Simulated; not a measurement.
Surface: wurtzite AlN(10-10), 3x2 cell, 3 double layers, lowest double layer fixed; cell 9.3 x 10.0 Å; two cation sites carry OH and two anion sites H; about 6 Å thick over the host's atoms, 24 atoms held. Calculation: PBE-D3(BJ) (plane waves to 420 eV, PAW). k mesh 1 x 1 x 1. The slab states were run without spin polarisation. Slab thickness, cell and mesh are as stated and are not converged limits. No zero-point or entropy terms are included. Each state was relaxed from one prepared geometry.

End state of this step: the surface fragment of BDMAS exchanges a second ligand with a neighbouring O-H group. Atoms near the product:

```
atom     x (Å)  y (Å)   z (Å)
------  ------  -----  ------
N(0)     0.004  1.851   7.190
Al(1)    0.005  0.102   6.972
Al(2)    1.551  2.477   6.440
N(3)     1.573  4.374   6.409
N(12)    0.003  6.840   7.242
Al(13)  -0.004  5.040   7.129
N(24)    3.119  1.883   7.166
Al(37)   3.146  4.884   7.313
Al(50)  -1.543  2.476   6.436
N(51)   -1.564  4.372   6.381
Al(61)  -3.123  4.890   7.296
O(72)    3.344  4.570   9.026
O(74)   -3.268  4.604   9.010
H(75)    1.855  3.782  10.174
H(76)    3.107  7.087   8.220
Si(a0)   4.719  4.249   9.878
N(a10)   0.916  3.738  10.579
C(a11)   0.039  4.582   9.861
H(a12)  -0.969  4.634  10.294
H(a13)   0.446  5.593   9.743
H(a14)  -0.203  4.146   8.805
C(a15)   0.449  2.371  10.765
H(a16)  -0.484  2.378  11.348
H(a17)   0.254  1.851   9.809
H(a18)   1.200  1.809  11.335
H(a19)   4.711  5.106  11.109
H(a20)   4.719  2.809  10.288
```

### Question
What energy does it take to move HNMe2 into the gas, one a cell, with the surface relaxed behind it, and what are its closest contacts before it leaves?

### Answer
0.82 eV. Its closest contacts to the rest of the cell: H(a14)...Al(13) 1.91 Å, H(75)...O(72) 2.04 Å, H(a17)...N(0) 2.63 Å.

Here BDMAS is SiH2(NMe2)2; HNMe2 is dimethylamine.
